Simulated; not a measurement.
Consider the reaction energy. Reaction: B (R-3m) + 23 C (diamond) → BC23 (Pm). The sign is products less reactants.

BC23 (Pm), 24 atoms in the cell; this is a structure built by hand that this text hasn't matched to a measured one, k-point mesh 13×8×3 on the run's own vectors.
```xyz
24
Lattice="0.0000 -2.5236 0.0000 -4.4054 0.0000 0.0067 0.0191 0.0000 -12.4591" Properties=species:S:1:pos:R:3 pbc="T T T"
C      0.0005     0.0000     0.0005
C     -2.2008    -1.2618     0.0038
C      0.0200     0.0000   -10.9071
C     -2.1805    -1.2618   -10.9088
C     -0.7135    -1.2618   -10.3881
C     -2.9143     0.0000   -10.3973
C     -0.7150    -1.2618    -8.8323
C     -2.9091     0.0000    -8.8610
C     -1.4568     0.0000    -8.3170
C     -3.6407    -1.2618    -8.3256
C     -1.4878     0.0000    -6.7743
C     -3.5922    -1.2618    -6.8158
B     -0.0290     0.0000    -6.1919
C     -2.2010    -1.2618    -6.2405
C     -0.0024     0.0000    -4.6127
C     -2.2053    -1.2618    -4.6607
C     -0.7379    -1.2618    -4.1153
C     -2.9372     0.0000    -4.1322
C     -0.7411    -1.2618    -2.5679
C     -2.9315     0.0000    -2.5751
C     -1.4694     0.0000    -2.0547
C     -3.6703    -1.2618    -2.0620
C     -1.4684     0.0000    -0.5083
C     -3.6701    -1.2618    -0.5085
```

B (R-3m), 12 atoms in the cell, k-point mesh 8×8×8 on the run's own vectors. Conventional cell: a = b = 4.898 Å, c = 12.546 Å, α = β = 90.00°, γ = 120.00°.

C (diamond, Fd-3m), 2 atoms in the cell, k-point mesh 16×16×16 on the run's own vectors. Conventional cell: a = 3.572 Å, b = 3.572 Å, c = 3.572 Å, α = 90.00°, β = 90.00°, γ = 90.00°.

Computed with an electronic-structure code (plane waves, PAW), its PAW set soft_1, cutoff 420 eV. The structures are at rest with PBE. Neutral cells; Fermi-Dirac smearing of at most 0.05 eV in the solids, energies taken to zero width. Larger cells are relaxed from a start prepared with the learned potential CHGNet, on a coarser mesh till forces fall under 0.03 eV/Å, which some starts already meet. A dispersion term (D3(BJ), or D4 for r2SCAN) was computed beside these levels and is taken off wherever the name lacks it. Static lattices, no vibrational contributions. The structures are the rest points that the relaxations reached, not proven lowest.

Q: Give the value at the level PBE.

A: 0.95 eV, for B (R-3m) + 23 C (diamond) → BC23 (Pm).

The program is a quantum-chemistry and plane-wave code.
